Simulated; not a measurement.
## What Rh on a As site, symmetric start does to As

The parent structure is a 12-atom supercell of As in the A7 type structure (space group R-3m, No. 166; a = 3.784 Å, c = 10.107 Å (hexagonal axes); layered) at its relaxed geometry.

The change: one As atom is replaced by Rh, atoms relaxed at fixed cell.

Computed with an electronic-structure code, PBE-D3(BJ), PAW, cutoff 420 eV, spin-orbit coupling left out, earlier PAW set. Settings: 4×4×4 k-points, 0.05 eV Fermi–Dirac smearing.

```json
{
 "pressure": "-4.0 GPa (base 0.0 GPa)",
 "energy_gained_by_relaxation": "0.54 eV",
 "largest_displacement_of_a_host_atom_from_its_site_in_the_perfect_cell": "0.21 Å"
}
```

Final structure:

```
RhAs11
1.0
    5.67607     1.09236     3.36884
   -5.67607     1.09236     3.36884
   -1.89202    -5.46180     3.36884
Rh As
1 11
Direct
  0.33321   0.79122   0.62886
  0.29094   0.25849   0.11018
  0.63886   0.43813   0.60971
  0.64909   0.93578   0.11782
  0.97856   0.10686   0.61076
  0.94938   0.58137   0.11390
  0.04075   0.42077   0.86364
  0.04552   0.88715   0.40325
  0.36752   0.05129   0.87163
  0.35623   0.58247   0.39857
  0.67635   0.74099   0.86978
  0.67360   0.20548   0.40190
```

Cost of the whole job for the changed cell (relaxation, final SCF and bands): very roughly 9 core-minutes.

In so small a cell the defect repeats every few ångströms: this is an ordered compound, not a dilute defect. The mesh was chosen for an insulator and is coarse for the gapless case. The defect started on the symmetric site and kept its symmetry, so it may sit on a saddle. All final runs are without spin polarisation. The defect cell is not spin-polarised.
